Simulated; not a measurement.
```
CELL_PARAMETERS angstrom
      3.61773     0.00000     0.00000
     -1.80887     3.13305     0.00000
      0.00000     0.00000    25.90000
ATOMIC_POSITIONS crystal
  S  0.66667 0.33333 0.34508
  Hf 0.00000 0.00000 0.40127
  S  0.33333 0.66667 0.45738
  F  0.33333 0.66667 0.58170
  Ca 0.00000 0.00000 0.61790
  F  0.66667 0.33333 0.65458
```

Levels used, each named beside its values: PBE+D3(BJ) (plane waves to 420 eV, PAW); PBE+D3(BJ) with spin-orbit coupling (plane waves to 420 eV, PAW); HSE06 (plane waves to 420 eV, PAW). Geometries and values that name no level are of the first. Values not marked SOC have no spin–orbit coupling; PBE gaps are too small against experiment. Its k-point mesh 9×9×1, Fermi–Dirac width 0.01 eV. HSE06 ran on meshes of its own (9×9×1); its edges and gaps are taken over the mesh and over extra points off it, mostly where PBE has its edges. A dipole correction is on.

Q: Name the layers and their stacking, and give its binding, gap and band alignment.

A: CaF2-ML (1×1) on HfS2 (1×1), started at antiparallel, no shift (HfS2 octahedral (1T); facing F atop S, held by symmetry; CaF2-ML a predicted or substrate-bound sheet, here free; layers strained to one cell).
- step of the vacuum level across the stack (top less bottom) = -0.11 eV
- in-plane strain of CaF2-ML against the same sheet relaxed alone = +0.7 %
- interaction energy of the frozen layers = -11.9 meV/Å²
- interaction energy without the D3 term at this geometry = +1.7 meV/Å²
- PBE gap over the mesh and listed points off it = 1.22 eV, indirect (lowest direct gap 2.06 eV)
- valence and conduction edges under the vacuum level of the lower face = 6.36 and 5.13 eV
- HSE06 gap at the same geometry = 2.05 eV
- PBE+SOC gap at the same geometry = 1.16 eV
- valence and conduction offsets, upper less lower, from the shift of the potential inside the sheets = -2.56 and +3.27 eV
- pair of offsets from the separate layers' vacuum levels = -2.37 and +3.47 eV
- alignment = type I (straddling)
